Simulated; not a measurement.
Antipolar orthorhombic HfO2 with Ca and one O vacancy, 48 sites, space group P1.

```xyz
47
Lattice="10.3003 0.0065 -0.1289 0.0064 10.1399 0.0263 -0.0665 0.0137 5.3020" Properties=species:S:1:pos:R:3 pbc="T T T"
Ca     3.8965     1.2974     2.4822
Hf     8.9684     1.1733     2.3720
Hf     1.2694     9.0252     2.8904
Hf     6.3003     8.9976     2.7925
Hf     3.7995     9.0412     5.1312
Hf     8.8936     9.0595     5.0400
Hf     1.3239     1.1122     0.2137
Hf     6.4263     1.1498     0.1442
Hf     0.9948     3.8277     2.9400
Hf     6.4550     3.9432     2.7618
Hf     3.8260     6.2763     2.3215
Hf     8.9182     6.3200     2.4616
Hf     1.0920     6.4474     0.2828
Hf     6.4380     6.3050     0.1302
Hf     3.9352     3.9321     5.1151
Hf     8.9484     3.9107     5.0877
O      5.1385     4.8696     1.3378
O     10.2446     4.8936     1.3583
O      0.0218     5.3536     4.0471
O      5.1131     5.4011     3.8919
O      2.9235     4.1651     3.2709
O      7.7128     5.3151     3.9958
O      2.6485     5.2075     0.6546
O      7.6972     4.8910     1.1975
O      2.4510     0.2145     3.9786
O      7.6552     0.2646     3.8078
O      2.5070     9.8321     1.3570
O      7.7073     9.9343     1.3249
O     -0.0442     9.9224     1.3478
O      5.1701     9.9385     1.2671
O      5.1390     0.1398     4.0698
O     10.2206     0.2432     3.9323
O      8.3867     2.9947     3.2258
O      1.8842     7.1494     2.1181
O      7.0679     7.2352     1.9689
O      4.6020     7.2834     0.7041
O      9.5752     7.3039     0.7183
O      0.4861     2.9112     4.6799
O      5.6392     2.8735     4.3831
O      0.6358     2.0968     2.0294
O      5.9037     2.2968     1.7510
O      4.4422     7.9853     3.3093
O      9.6735     7.9932     3.3617
O      1.9530     7.9346     4.6328
O      7.0753     8.0171     4.5763
O      3.0950     2.2719     0.4531
O      8.3776     2.1501     0.5766
```

All values below come from PBE (plane waves to 420 eV, PAW). Scalar-relativistic, without spin–orbit coupling; PBE gaps are too small against experiment. Its k-point mesh 2×2×4, Fermi–Dirac width 0.01 eV.

Question: List the levels next to the gap at Γ of this cell's own (folded) zone, from the top of the valence band (the table ends after a fixed count of bands, which can cut a degenerate set).

Answer: 
| band | E − E_v (eV) |
|---|---|
| v4 | -0.179 |
| v3 | -0.150 |
| v2 | -0.081 |
| v1 | 0.000 |
| c1 | 4.251 |
| c2 | 4.279 |
| c3 | 4.430 |
| c4 | 4.668 |
